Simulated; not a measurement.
Base system: MgO in the rock salt structure (space group Fm-3m, No. 225; a = 4.2044 Å).

The other end (x = 1) is SrO in the rock salt structure (space group Fm-3m, No. 225): 17.17 Å³/atom, gap 3.80 eV.

Level of theory: r2SCAN (PAW, scalar-relativistic without spin-orbit coupling).

For the base:

| Quantity | Value |
|---|---|
| Band gap | 5.68 eV |
| Shortest interatomic distance | 210.2 pm |
| Gap character | direct at Γ |

Modification: a fraction x = 0.75 of the Mg sites is given to Sr, ordered in a cell of 8 atoms (starting symmetry C2/m) and fully relaxed.

Starting cell:

```
Sr3MgO4
1.0
    0.00000    -2.47720    -2.47720
   -2.47720    -2.47720     4.95440
   -4.95440     2.47720    -2.47720
O Sr Mg
4 3 1
Cartesian
  0.00000   0.00000   0.00000
 -2.47720   0.00000  -2.47720
 -2.47720  -2.47720   0.00000
 -4.95440   0.00000   0.00000
 -4.95440  -2.47720   0.00000
 -2.47720  -2.47720   2.47720
 -4.95440   0.00000  -2.47720
 -2.47720   0.00000   0.00000
```

### Question
What happens to the mixing energy, band gap, shortest interatomic distance and gap character?

### Answer
The mixing energy amounts to +170 meV/atom; the band gap falls by 1.64 eV (5.68 eV → 4.04 eV); the shortest interatomic distance grows by 22.94 pm to 233.2 pm; the gap character (in this cell's own zone, which can be folded) goes from direct at Γ to indirect, Γ → Y₂.

These are small ordered cells, not random alloys; other orderings at the same x differ. No phonon test of stability was made. k-point labels follow each cell's own Brillouin zone.
